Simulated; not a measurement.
Relaxation of a defect in bcc Mo (one arrangement, no migration path): Si-vacancy pair (Si on one host Mo site, one Mo site vacant, 3.16 Å apart along z), neutral cell. The cell is only two conventional cells thick along z, so with its periodic images the Si has a vacancy on both sides, and the pair isn't isolated. The numbers are results of PBE, PAW (plane waves to 420 eV), not measurements.

Input file:

Input:
```yaml
crystal:
  lattice:
    - [9.48245338, 0.0, 0.0]
    - [0.0, 9.48245338, 0.0]
    - [0.0, 0.0, 6.32163558]
  atoms:
    - { symbol: Si, position: [-0.0003636, -0.0014454, 0.0005574] }
    - { symbol: Mo, position: [-0.0007814, 0.330915, 0.0007061] }
    - { symbol: Mo, position: [-0.0006864, 0.3334254, 0.5005778] }
    - { symbol: Mo, position: [-0.000697, 0.6723385, -0.0000882] }
    - { symbol: Mo, position: [-0.000727, 0.6664532, 0.4999012] }
    - { symbol: Mo, position: [0.3283681, 0.0002332, 0.0004104] }
    - { symbol: Mo, position: [0.3327625, 0.0003466, 0.5003876] }
    - { symbol: Mo, position: [0.3301773, 0.3310631, 0.0014785] }
    - { symbol: Mo, position: [0.3312442, 0.3321611, 0.5013284] }
    - { symbol: Mo, position: [0.3304494, 0.6690243, -0.0003923] }
    - { symbol: Mo, position: [0.3314556, 0.6681703, 0.4998168] }
    - { symbol: Mo, position: [0.670885, 0.0004441, -0.0005336] }
    - { symbol: Mo, position: [0.6660327, 0.0005877, 0.4994994] }
    - { symbol: Mo, position: [0.6683352, 0.3311672, 0.0004647] }
    - { symbol: Mo, position: [0.6674006, 0.3323485, 0.5003679] }
    - { symbol: Mo, position: [0.6681496, 0.6693113, 0.0007155] }
    - { symbol: Mo, position: [0.6671216, 0.6684428, 0.5006731] }
    - { symbol: Mo, position: [0.1531199, 0.160991, 0.260257] }
    - { symbol: Mo, position: [0.1600721, 0.1647103, 0.7657899] }
    - { symbol: Mo, position: [0.1665192, 0.5002778, 0.2498764] }
    - { symbol: Mo, position: [0.1668527, 0.5001446, 0.7502489] }
    - { symbol: Mo, position: [0.1594723, 0.842474, 0.2446452] }
    - { symbol: Mo, position: [0.1533514, 0.8294674, 0.7562007] }
    - { symbol: Mo, position: [0.4993529, 0.1677364, 0.2501202] }
    - { symbol: Mo, position: [0.4997556, 0.1676536, 0.7504657] }
    - { symbol: Mo, position: [0.49911, 0.500282, 0.2507209] }
    - { symbol: Mo, position: [0.4994356, 0.5001237, 0.7514618] }
    - { symbol: Mo, position: [0.4994122, 0.833266, 0.2496034] }
    - { symbol: Mo, position: [0.4993955, 0.8332402, 0.7498267] }
    - { symbol: Mo, position: [0.8402761, 0.165251, 0.2455433] }
    - { symbol: Mo, position: [0.8459568, 0.1575311, 0.7499044] }
    - { symbol: Mo, position: [0.8316398, 0.5002897, 0.25015] }
    - { symbol: Mo, position: [0.8320466, 0.5002946, 0.7505073] }
    - { symbol: Mo, position: [0.835481, 0.8332993, 0.2497272] }
    - { symbol: Mo, position: [0.8407179, 0.8437681, 0.7525394] }
  symmetry: { detect: false }
basis:
  ecutwfc: 420
  ecutrho_ratio: 4
  xc_grid: 2
kpoints:
  mp_grid: { grid: [2, 2, 3], shift: [0.5, 0.5, 0.5] }
hamiltonian:
  xc: pbe
  dispersion: none
  pseudopotentials: { kind: paw }
scf:
  occupations: { method: fermi_dirac, width: 0.1 }
  n_extra_bands: 38
  lower_state_search: "off"
relax:
  f_tol: 0.025
  max_steps: 70
  adjacent_minimum: "off"
  escape_saddle: false
output:
  forces: true
```

What the program printed (shortened: later set-up and iteration lines, positions, band rows cut):

```
Relaxation: its limit of steps is 70 (relax.max_steps)
WARN dft: RAYON_NUM_THREADS=8 ignored (pool sized by the plan → 8); use --threads N
Pseudopotentials: kind: paw
Pseudopotential: Si, paw, valence charge 4
Pseudopotential: Mo, paw, valence charge 14
Functional definition: PBE
Crystal: 35 atoms, lattice volume = 568.422 Å³
Basis set: ecut = 420 eV, 11149 PW (Γ), exchange–correlation on 128×128×90 points (8 copies of the dense FFT grid, shifted against one another)
Bands: 278, of which v1, the nominal top of the filled ones, is band 240 counted from 1 (239 counted from 0)
Symmetry: 1 space group operations
k-points: 6 of 12 (time reversal used)
Initial density: superposition of atomic densities (neutral atoms: chi_scale 0, normalization atom), corrected by the library's trained network
Initial wavefunctions: pseudopotential atomic-orbital guess
Eigensolver: davidson
Functional: x = pbe(κ = 0.804, μ = 0.2195149727645171), c = pbe(β = 0.06672455060314922)
SCF iter   1: F=—  HF=-169138.053339 eV  |F-HF|=—  |Δ(HF+E_count)|=         —  Δρ=7.81e-3  dr2=1.15e0  ethr=1.77e-3  ⟨swp⟩=6.5  Hψ=5666  notcnv=0
all-band conjugate gradients solve this SCF's bands
preconditioner: auto → Kerker (q_TF=auto, 2.652 Å⁻¹)
SCF iter   2: F=—  HF=-169137.987963 eV  |F-HF|=—  |Δ(HF+E_count)|=   6.54e-2  Δρ=3.61e-3  dr2=2.55e-1  ethr=2.39e-4  ⟨swp⟩=1.5  Hψ=1923  notcnv=0
SCF iter   3: F=—  HF=-169137.963903 eV  |F-HF|=—  |Δ(HF+E_count)|=   2.41e-2  Δρ=7.12e-4  dr2=7.26e-3  ethr=5.30e-5  ⟨swp⟩=2.0  Hψ=2302  notcnv=0
SCF iter   4: F=—  HF=-169137.963899 eV  |F-HF|=—  |Δ(HF+E_count)|=   4.24e-6  Δρ=2.02e-4  dr2=6.85e-4  ethr=1.51e-6  ⟨swp⟩=2.0  Hψ=2347  notcnv=0
SCF iter   5: F=—  HF=-169137.963814 eV  |F-HF|=—  |Δ(HF+E_count)|=   8.49e-5  Δρ=9.01e-5  dr2=1.53e-4  ethr=1.43e-7  ⟨swp⟩=2.0  Hψ=2368  notcnv=0
SCF iter   6: F=—  HF=-169137.963806 eV  |F-HF|=—  |Δ(HF+E_count)|=   7.15e-6  Δρ=3.43e-5  dr2=3.00e-5  ethr=3.20e-8  ⟨swp⟩=2.0  Hψ=1980  notcnv=0
SCF iter   7: F=-169137.963805 eV  HF=-169137.963806 eV  |F-HF|=5.09e-7  |Δ(HF+E_count)|=   8.74e-7  Δρ=1.26e-5  dr2=1.64e-6  ethr=3.26e-9  ⟨swp⟩=4.0  Hψ=4285  notcnv=0
SCF 1 converged in 7 iterations: F = -169137.963805 eV  dr2 = 1.64e-6
relax step   1: F+E_penalty+E_count = -169137.96380511 eV  Δ(F+E_penalty+E_count) = +0.000e0 eV  max|allowed force component| = 1.188e0 eV/Å  Δτ_max = 0.0000 Å  (7 SCF iters, dr2 threshold 1.56e-5 eV, accepted)
density extrapolation: transplant  |δρ|_rms = 6.877e-2 e/Å³  SAD shift = 2.074e-1 e/Å³
SCF 2 converged in 6 iterations: F = -169138.168481 eV  dr2 = 7.38e-6
relax step   2: F+E_penalty+E_count = -169138.16848138 eV  Δ(F+E_penalty+E_count) = -2.047e-1 eV  max|allowed force component| = 6.904e-1 eV/Å  Δτ_max = 0.1975 Å  (6 SCF iters, dr2 threshold 8.82e-5 eV, accepted)
density extrapolation: transplant  |δρ|_rms = 6.887e-2 e/Å³  SAD shift = 9.674e-2 e/Å³
SCF 3 converged in 6 iterations: F = -169138.492434 eV  dr2 = 1.77e-6
relax step   3: F+E_penalty+E_count = -169138.49243421 eV  Δ(F+E_penalty+E_count) = -3.240e-1 eV  max|allowed force component| = 3.883e-2 eV/Å  Δτ_max = 0.0760 Å  (6 SCF iters, dr2 threshold 2.98e-5 eV, accepted)
density extrapolation: transplant  |δρ|_rms = 6.889e-2 e/Å³  SAD shift = 6.064e-3 e/Å³
SCF 4 converged in 6 iterations: F = -169138.493121 eV  dr2 = 2.05e-8
relax step   4: F+E_penalty+E_count = -169138.49312146 eV  Δ(F+E_penalty+E_count) = -6.872e-4 eV  max|allowed force component| = 9.006e-3 eV/Å  Δτ_max = 0.0053 Å  (6 SCF iters, accepted)
SCF converged after 6 iterations
Free energy (F): -169138.493121 eV
Harris-Foulkes:  -169138.493121 eV  (|F-HF|=8.50e-9)
Internal energy: -169137.611462 eV  (E = F + TS)
E sigma→0 (E₀):  -169138.052292 eV
Entropy (-TS):   -0.881660 eV (-25.190 meV/atom)
Fermi energy:    19.796520 eV
--- Per-component energies (eV) ---
  E_band       = -2384.344551
  E_kinetic    = 15006.255964
  E_local      = -30109.121864  (includes V_loc(G=0)·N_el)
  E_nonlocal   = 4876.567936
  E_hartree    = 10278.175970
  E_xc         = -6284.858547
  E_vxc        = -7821.064071  (∫ρ·V_xc dr)
  E_paw        = -109353.208997  (= ΣΔE_a)
  E_vpaw       = -4893.343545  (= ΣTr[D̂ρ^β])
  E_aug_tail   = 0.001441  (compensation charges beyond the density's cutoff)
  E_ewald      = -53551.423365
  E_smearing   = -0.881660  (= −TS)
  E_closure    = 0.000000  (closes the sum)
  Σ components = -169138.493121   (vs F -169138.493121, Δ=0.00e0)
  [band-id]    e_kinetic+e_local+e_nonlocal+2·e_hartree+e_vxc+e_vpaw+e_augmentation_tail = -2384.352198   (vs E_band -2384.344551, Δ=-7.65e-3)
--- Forces (eV/Å), atoms counted from 1 ---
  atom   1  Si    -0.00595971     0.00229071    -0.00048510
  atom   2  Mo     0.00050875     0.00487832     0.00350309
  atom   3  Mo    -0.00170434     0.00528915     0.00198799
  atom   4  Mo    -0.00015373    -0.00572357    -0.00150622
  atom   5  Mo    -0.00324727    -0.00603496     0.00090686
  atom   6  Mo     0.00151458    -0.00107173    -0.00239496
  atom   7  Mo     0.00313767    -0.00236691     0.00453650
  atom   8  Mo    -0.00624140     0.00007888     0.00302642
  atom   9  Mo     0.00345795     0.00347314    -0.00647468
  atom  10  Mo    -0.00470399     0.00023771    -0.00671947
  atom  11  Mo     0.00764340    -0.00900588    -0.00327144
  atom  12  Mo    -0.00179850     0.00011181    -0.00205001
  atom  13  Mo    -0.00854679    -0.00025210    -0.00033815
  atom  14  Mo     0.00643883     0.00060133     0.00230379
  atom  15  Mo     0.00373808     0.00197224    -0.00028982
  atom  16  Mo     0.00024129     0.00435044    -0.00371136
  atom  17  Mo    -0.00390350    -0.00130478     0.00035048
  atom  18  Mo    -0.00177266     0.00287929    -0.00056433
  atom  19  Mo    -0.00235272     0.00263962     0.00884884
  atom  20  Mo     0.00180168    -0.00072738    -0.00356609
  atom  21  Mo     0.00194973     0.00366352    -0.00166529
  atom  22  Mo    -0.00249269    -0.00210654    -0.00532825
  atom  23  Mo    -0.00288729    -0.00367435     0.00692211
  atom  24  Mo     0.00431952     0.00425436     0.00231084
  atom  25  Mo    -0.00063136    -0.00192206    -0.00033718
  atom  26  Mo     0.00034646    -0.00023774    -0.00451134
  atom  27  Mo     0.00101227     0.00273415     0.00103665
  atom  28  Mo     0.00525425    -0.00404713     0.00187289
  atom  29  Mo     0.00379327    -0.00347721    -0.00031091
  atom  30  Mo    -0.00006192     0.00353602     0.00004201
  atom  31  Mo    -0.00126702     0.00262916     0.00131865
  atom  32  Mo     0.00490175    -0.00167359     0.00081198
  atom  33  Mo     0.00168287     0.00187940     0.00163205
  atom  34  Mo    -0.00309882     0.00058779    -0.00068803
  atom  35  Mo    -0.00091829    -0.00445943     0.00279408
  max |Σ_I F_I| component: 7.42e-6 eV/Å
--- Band table ---
  band table: none
--- Relaxed structure (4 steps of the walk, 4 accepted, 0 SCFs on fresh bases) ---
  F+E_penalty+E_count = -169138.49312146 eV   max|allowed force component| = 9.006e-3 eV/Å
```
